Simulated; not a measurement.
## CsSnI3, response to strain

Take CsSnI₃ in the cubic perovskite structure (space group Pm-3m, No. 221; a = 6.1305 Å) as the base. Axes: x, y, z lie along the cube axes.

Strains are applied to the cell and any free atomic positions relax.

Method: PBEsol (PAW; 420 eV plane waves; no SOC).

Notes on the quantities. energy relative to the base: free energy F; pressure: mean of the normal stresses, compression positive.

| variant | energy relative to the base | pressure | shortest interatomic distance |
|---|---|---|---|
| base | 0 meV/atom | 0.0 GPa | 3.065 Å |
| uniaxial strain ε_zz = −3.00 % | +6.5 meV/atom | 0.6 GPa | 2.973 Å |
| uniaxial strain ε_zz = −2.40 % | +4.1 meV/atom | 0.5 GPa | 2.992 Å |
| uniaxial strain ε_zz = −1.80 % | +2.2 meV/atom | 0.4 GPa | 3.010 Å |
| uniaxial strain ε_zz = −1.20 % | +1.0 meV/atom | 0.2 GPa | 3.028 Å |

Stability against distortions was not tested. All final runs are without spin polarisation. Many cubic perovskites are stable only at high temperature; tilts and polar distortions were not tested.
